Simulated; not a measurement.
zinc blende ZnS, (001) cell, strained to BeSe (held in plane at the lattice of BeSe): strain -4.88 and -4.88 % in plane, +5.44 % along the normal after relaxing.

```xyz
4
Lattice="3.6615 0.0000 0.0000 0.0000 3.6615 0.0000 0.0000 0.0000 5.7399" Properties=species:S:1:pos:R:3 pbc="T T T"
Zn     0.0000     0.0000     0.0000
S      1.8308     0.0000     1.4350
Zn     1.8308     1.8308     2.8699
S      0.0000     1.8308     4.3049
```

Methods: PBE (plane waves to 420 eV, PAW); r2SCAN (plane waves to 500 eV, PAW); PBE with spin-orbit coupling (plane waves to 420 eV, PAW); HSE06 (plane waves to 420 eV, PAW). Geometries and values that name no level are of the first. Values not marked SOC have no spin–orbit coupling; PBE gaps are too small against experiment. Its k-point mesh 9×9×6, Fermi–Dirac width 0.01 eV. HSE06 ran on meshes of its own (6×6×4); its edges and gaps are taken over the mesh and over extra points off it, mostly where PBE has its edges.

All levels ran on one geometry.

```
level     mesh  gap (eV)  valence edge over the mean potential (eV)  conduction edge (eV)
-------  -----  --------  -----------------------------------------  --------------------
PBE      9×9×6      2.03                                       2.78                  4.81
r2SCAN   9×9×6      2.59                                       2.51                  5.10
HSE06    6×6×4         …                                          …                     …
PBE+SOC  9×9×6      2.01                                       2.80                  4.81
```

### Question
What belongs in the gaps?

### Answer

- HSE06, gap (eV): 3.25
- HSE06, valence edge over the mean potential (eV): 2.05
- HSE06, conduction edge (eV): 5.30
